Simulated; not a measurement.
A stack in vacuum: 3 layers of GaS, started at antiparallel, no shift (facing atoms over hollows or bridges).

Methods: PBE+D3(BJ) (plane waves to 420 eV, PAW); PBE+D3(BJ) with spin-orbit coupling (plane waves to 420 eV, PAW). Geometries and values that name no level are of the first. Values not marked SOC have no spin–orbit coupling; PBE gaps are too small against experiment. Its k-point mesh 9×9×1, Fermi–Dirac width 0.01 eV. A dipole correction is on.

**Question.** Predict its spacing and gap.

**Answer.** 
```
Quantity                                                                                                      Result
---------------------------------------------------------------------  ---------------------------------------------
gap between facing atomic planes                                                                        3.12, 3.12 Å
step of the vacuum level across the stack (top less bottom)                                                  0.00 eV
PBE gap over the mesh and listed points off it                         1.89 eV, indirect (lowest direct gap 1.99 eV)
valence and conduction edges under the vacuum level of the lower face                               5.82 and 3.93 eV
PBE+SOC gap at the same geometry                                                                             1.89 eV
```
